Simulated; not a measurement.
Input:

```
KNbO3
1.0
    3.84605     0.00000     0.00000
    0.00000     3.84605     0.00000
    0.00000     0.00000     5.61480
Nb K O
1 1 3
Direct
  0.50000   0.50000   0.48942
  0.00000   0.00000   0.01721
  0.50000   0.50000   0.80849
  0.50000   0.00000   0.39544
  0.00000   0.50000   0.39544
```

No spin polarisation.

Method: PBE, PAW, cutoff 420 eV, no spin-orbit coupling, earlier PAW set. Γ-centred 8×8×8 mesh, Fermi–Dirac width 0.05 eV.

Task: Predict the band gap, gap character and smallest direct gap.

Result: The band gap is 1.65 eV. The gap character is indirect, A → Γ and the smallest direct gap is 2.63 eV.

Load acts through the strain it causes; cell and atoms are relaxed under it. Whether these cells are dynamically stable was not tested. The cell was made from KNbO$_{3}$ (space group P4mm, No. 99) by this change: pressure −2 GPa. This is not the structure that KNbO3 has at room temperature and ambient pressure.
